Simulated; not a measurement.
## 1T (CdI2-type) MnI2

Computed with PBE0 (PAW).

Run with plane-wave cutoff 460 eV, 6×6×4 k mesh (along the axes of the cell as run), Fermi–Dirac smearing 0.01 eV, spin-polarised with parallel moments, scalar-relativistic PAW data made under PBE.

Cell (measured lattice):

```yaml
crystal:
  lattice:
    - [4.16000, 0.00000, 0.00000]
    - [-2.08000, 3.60267, 0.00000]
    - [0.00000, 0.00000, 6.82000]
  atoms:
    - { symbol: Mn, position: [0.00000, 0.00000, 0.00000], spin: 4.0 }
    - { symbol: I, position: [0.33333, 0.66667, 0.23420] }
    - { symbol: I, position: [0.66667, 0.33333, 0.76580] }
```

```json
{
 "band_gap": "3.91 eV (on the SCF k mesh)",
 "smallest_direct_gap_on_the_k_points_sampled": "4.03 eV",
 "direct gap at Γ": "4.68 eV",
 "magnetic moment (largest site, within a sphere)": "4.61 μB"
}
```

Note: the magnetic order was assumed, not searched for or taken from measurement; cell and atoms aren't relaxed at this level (largest force 0.28 eV/Å, pressure 1.5 GPa).

Spins in the cell block are starting values.

Moments are spin moments.

Spin–orbit coupling is not included; with these elements it can move the gap by several tenths of an eV or more.

Cost on a shared machine: roughly 9 core-minutes.
